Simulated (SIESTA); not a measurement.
# Input and output of a self-consistent single point for HgI (I4/mmm, 4 atoms in the cell) (SIESTA)

Method: LDA PW92, numerical atomic orbitals DZP, PseudoDojo LDA standard norm-conserving potentials (rewritten from UPF to PSML) (SIESTA 5.4.2).

This input was run:

```
# files in the folder: Hg.psml I.psml (PseudoDojo LDA standard)
SystemName  HgI
SystemLabel HgI

NumberOfAtoms                4
NumberOfSpecies              2
%block ChemicalSpeciesLabel
  1 80 Hg
  2 53 I
%endblock ChemicalSpeciesLabel
LatticeConstant              1.0 Ang
%block LatticeVectors
    -2.535220000    2.535220000    5.885840000
     2.535220000   -2.535220000    5.885840000
     2.535220000    2.535220000   -5.885840000
%endblock LatticeVectors
AtomicCoordinatesFormat      Fractional
%block AtomicCoordinatesAndAtomicSpecies
     0.888440000    0.888440000    0.000000000  1
     0.111560000    0.111560000    0.000000000  1
     0.654420000    0.654420000    0.000000000  2
     0.345580000    0.345580000    0.000000000  2
%endblock AtomicCoordinatesAndAtomicSpecies

XC.functional                LDA
XC.authors                   PW92
PAO.BasisSize                DZP
PAO.EnergyShift              0.01 Ry
MeshCutoff                   300 Ry
%block kgrid.MonkhorstPack
    5   0   0  0.0
    0   5   0  0.0
    0   0   5  0.0
%endblock kgrid.MonkhorstPack
OccupationFunction           FD
ElectronicTemperature        0.02 eV

MaxSCFIterations             150
SCF.Mixer.Method             Pulay
SCF.Mixer.Weight             0.25
SCF.Mixer.History            6
SCF.DM.Tolerance             1.0E-04
Diag.ParallelOverK           true
WriteForces                  true
```

Log, with long lists cut:

```
reinit: Reading from file input.fdf

reinit: System Name: HgI
reinit: System Label: HgI

coor:   Atomic-coordinates input format  =     Fractional

siesta: Atomic coordinates (Bohr) and species
siesta:      0.00000   0.00000  19.76357  1        1
siesta:      0.00000   0.00000   2.48168  1        2
siesta:      0.00000   0.00000  14.55774  2        3
siesta:      0.00000   0.00000   7.68751  2        4

siesta: System type = bulk

initatomlists: Number of atoms, orbitals, and projectors:      4    64   114

siesta: ******************** Simulation parameters ****************************
redata: Spin configuration                          = none
redata: Time-Reversal Symmetry                      = T
redata: Number of Atomic Species                    =        2
redata: Mesh Cutoff                                 =   300.0000 Ry
redata: Net charge of the system                    =     0.0000 |e|
redata: Min. number of SCF Iter                     =        0
redata: Max. number of SCF Iter                     =      150
redata: SCF convergence failure will abort job
redata: SCF mix quantity                            = Hamiltonian
redata: Mix DM or H after convergence               =   F
redata: Recompute H after scf cycle                 =   F
redata: Mix DM in first SCF step                    =   T
redata: No kicks to SCF
redata: DM Mixing Weight for Kicks                  =     0.5000
redata: Require Harris convergence for SCF          =   F
redata: Harris energy tolerance for SCF             =     0.000100 eV
redata: Require DM convergence for SCF              =   T
redata: DM tolerance for SCF                        =     0.000100
redata: Require EDM convergence for SCF             =   F
redata: EDM tolerance for SCF                       =     0.001000 eV
redata: Require H convergence for SCF               =   T
redata: Hamiltonian tolerance for SCF               =     0.001000 eV
redata: Require (free) Energy convergence for SCF   =   F
redata: (free) Energy tolerance for SCF             =     0.000100 eV
redata: Using DFT-D3 dispersion                     =   F
redata: Using Saved Data (generic)                  =   F
redata: Method of Calculation                       = Diagonalization
redata: Electronic Temperature                      =   232.0904 K
redata: Number of TDED substeps                     =        3
redata: Dynamics option                             = Single-point calculation
redata: Save all siesta data in one NC              =   F
redata: ***********************************************************************

%block SCF.Mixers
  Pulay
%endblock SCF.Mixers

%block SCF.Mixer.Pulay
  # Mixing method
  method pulay
  variant stable

  # Mixing options
  weight 0.2500
  weight.linear 0.2500
  history 6
%endblock SCF.Mixer.Pulay

DM_history_depth set to one: no extrapolation allowed by default for geometry relaxation
Size of DM history Fstack: 1
Total number of electrons:    54.000000
Total ionic charge:    54.000000

* ProcessorY, Blocksize:    1  65

* Orbital distribution balance (max,min):    64    64

 Kpoints in:           75 . Kpoints trimmed:           63

siesta: k-grid: Number of k-points = 63
siesta: k-points from Monkhorst-Pack grid
siesta: k-cutoff (effective) =    12.676 Ang
siesta: k-point supercell and displacements
siesta: k-grid:     5     0     0      0.000
siesta: k-grid:     0     5     0      0.000
siesta: k-grid:     0     0     5      0.000

diag: Algorithm                                     = D&C
diag: Parallel over k                               =   F
diag: Use parallel 2D distribution                  =   F
diag: Parallel block-size                           = 65
diag: Parallel distribution                         =     1 x     1
diag: Used triangular part                          = Lower
diag: Absolute tolerance                            =  0.100E-15
diag: Orthogonalization factor                      =  0.100E-05
diag: Memory factor                                 =  1.0000

superc: Internal auxiliary supercell:     3 x     3 x     5  =      45
superc: Number of atoms, orbitals, and projectors:    180   2880   5130

                        Single-point calculation

superc: Internal auxiliary supercell:     3 x     3 x     5  =      45
superc: Number of atoms, orbitals, and projectors:    180   2880   5130

outcell: Unit cell vectors (Ang):
       -2.535220    2.535220    5.885840
        2.535220   -2.535220    5.885840
        2.535220    2.535220   -5.885840

outcell: Cell vector modules (Ang)   :    6.891864    6.891864    6.891864
outcell: Cell angles (23,13,12) (deg):    136.8330    136.8330     62.6951
outcell: Cell volume (Ang**3)        :    151.3212
new_DM -- step:     1
Initializing Density Matrix...

Attempting to read DM from file... Failed...
DM filled with atomic data:

InitMesh: MESH = 60 x 60 x 50 = 180000
InitMesh: Mesh cutoff (required, used) =   300.000   308.702 Ry

stepf: Fermi-Dirac step function

        iscf     Eharris(eV)        E_KS(eV)     FreeEng(eV)     dDmax    Ef(eV) dHmax(eV)
   scf:    1    -9684.781492    -9730.407154    -9730.407154  2.697276  0.055096 35.904510
   scf:    2    -9797.739668    -9771.963565    -9771.963565  1.130745 -2.188699 10.319331
   scf:    3    -9776.290488    -9774.634659    -9774.634659  0.353469 -2.542819  2.486219
   scf:    4    -9774.560784    -9774.704601    -9774.704601  0.180699 -2.628584  1.590586
   scf:    5    -9774.837738    -9774.785872    -9774.785872  0.055375 -3.017147  0.318216
   scf:    6    -9774.793616    -9774.790953    -9774.790953  0.019243 -2.925610  0.070852
   scf:    7    -9774.791253    -9774.791111    -9774.791111  0.005699 -2.977491  0.016636
   scf:    8    -9774.791134    -9774.791128    -9774.791128  0.001912 -2.978987  0.014094
   scf:    9    -9774.791137    -9774.791134    -9774.791134  0.000676 -2.983719  0.001048
   scf:   10    -9774.791134    -9774.791134    -9774.791134  0.000050 -2.984123  0.000079

SCF Convergence by DM+H criterion
max |DM_out - DM_in|         :     0.0000502197
max |H_out - H_in|      (eV) :     0.0000785166
SCF cycle converged after 10 iterations

Using DM_out to compute the final energy and forces

siesta: E_KS(eV) =            -9774.7911

siesta: E_KS - E_eggbox =     -9774.7911

siesta: Atomic forces (eV/Ang):
     1    0.009713    0.009713    0.388999
     2   -0.009713   -0.009713   -0.388999
     3    0.000095    0.000095    0.003662
     4   -0.000095   -0.000095   -0.003662
   Tot    0.000000    0.000000   -0.000000
   Max    0.388999
   Res    0.158914    sqrt( Sum f_i^2 / 3N )
   Max    0.388999    constrained

Stress tensor Voigt[x,y,z,yz,xz,xy] (kbar):       68.59       68.59       83.68       -0.08       -0.08       -0.03
(Free)E + p*V (eV/cell)    -9781.7442
Target enthalpy (eV/cell)    -9774.7911

siesta: Program's energy decomposition (eV):
siesta: Ebs     =     -1596.785079
siesta: Eions   =     13083.317046
siesta: Ena     =      1628.912783
siesta: Ekin    =      2777.480004
siesta: Enl     =       427.336129
siesta: Eso     =         0.000000
siesta: Edftu   =         0.000000
siesta: DEna    =       173.914822
siesta: DUscf   =        11.491531
siesta: DUext   =         0.000000
siesta: Ex      =     -1567.056744
siesta: Ec      =      -143.552612
siesta: Exc     =     -1710.609356
siesta: Eharris =     -9774.791134
siesta: Etot    =     -9774.791134
siesta: FreeEng =     -9774.791134

siesta: Atomic forces (eV/Ang):
siesta:      1    0.009713    0.009713    0.388999
siesta:      2   -0.009713   -0.009713   -0.388999
siesta:      3    0.000095    0.000095    0.003662
siesta:      4   -0.000095   -0.000095   -0.003662
siesta: ----------------------------------------
siesta:    Tot    0.000000    0.000000   -0.000000

siesta: Stress tensor (static) (eV/Ang**3):
siesta:     0.042809   -0.000018   -0.000048
siesta:    -0.000018    0.042809   -0.000048
siesta:    -0.000048   -0.000048    0.052230

siesta: Cell volume =        151.321190 Ang**3

siesta: Pressure (static):
siesta:                Solid            Molecule  Units
siesta:          -0.00050045         -0.00058612  Ry/Bohr**3
siesta:          -0.04594919         -0.05381498  eV/Ang**3
siesta:         -73.61872104        -86.22110201  kBar
```

The run converged in 10 iterations.

The starting cell comes from a database of computed structures (which also holds hypothetical and non-ambient phases and stackings), without a prior relaxation at this level. Values carry the incompleteness of an atom-centred basis. With a pressure of about -7 GPa the cell is away from its equilibrium volume at this level.
